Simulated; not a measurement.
## Amorphous B75C15H30

Preparation: random packing, a CHGNet melt and quench, and a DFT relaxation. The hot cell started wider than the set density and was brought back towards it in steps. It is the lowest in DFT energy of 2 quenches. It is a model cell: composition and starting density were chosen by hand, and all elements were melted together. No dispersion term was used. It was annealed in between by ab initio MD, 81 steps of 0.5 fs from 1760 K.

The numbers are results of PBE, scalar-relativistic without spin-orbit coupling (plane waves to 420 eV, PAW), not measurements. Geometry, pressure, stress and energy are those of the PBE run. Its sampling: a 2×2×2 Γ-centred mesh; Fermi-Dirac width 0.05 eV; collinear spin, started from a total moment of 1 μB (the moments died out). The levels at the Fermi energy are partly filled. A closed spacing in one fast-quenched cell at PBE doesn't show the material to be a metal.

| Property | Value |
|---|---|
| Number of atoms in the cell | 120 |
| Density (held, not predicted) | 1.94 g/cm³ |
| Volume per atom | 49.1 bohr³ |
| Pressure on a 2×2×2 Γ-centred mesh | 3.01 GPa |
| Largest force and stress component on that mesh (the relaxation ran on one k-point at (1/4, 1/4, 1/4)) | 0.11 eV/Å and 3.1 GPa |
| Gap on a 2×2×2 Γ-centred mesh (PBE) | within the smearing (under twice its width) |
| Net moment | 0.00 μB |

Neighbours within B-B 2.06 Å, B-C 1.96 Å, B-H 1.42 Å, C-C 1.82 Å, C-H 1.32 Å, H-H 0.90 Å count as bonded.

```
Quantity                                                                             Result
----------------------  -------------------------------------------------------------------
Mean coordination of B  5.43 (1 with 2, 5 with 3, 9 with 4, 13 with 5, 40 with 6, 7 with 7)
Mean coordination of C                                           4.27 (11 with 4, 4 with 5)
Mean coordination of H                                           1.23 (23 with 1, 7 with 2)
Mean B-B bond                                         1.794 Å (spread 0.079 Å, 162 counted)
Mean B-C bond                                          1.615 Å (spread 0.069 Å, 54 counted)
```

Its density started from a set value of 1.94 g/cm³. Cooling (nominally 240 K/ps over its main leg) ran many orders faster than in experiment, which tends to leave more defects and strain. One small periodic cell is one sample of the glass; other quenches scatter about these values. The volume was held where the preparation left it, at a PBE pressure of 3.0 GPa. Stress components on the final sampling reach 3.1 GPa.
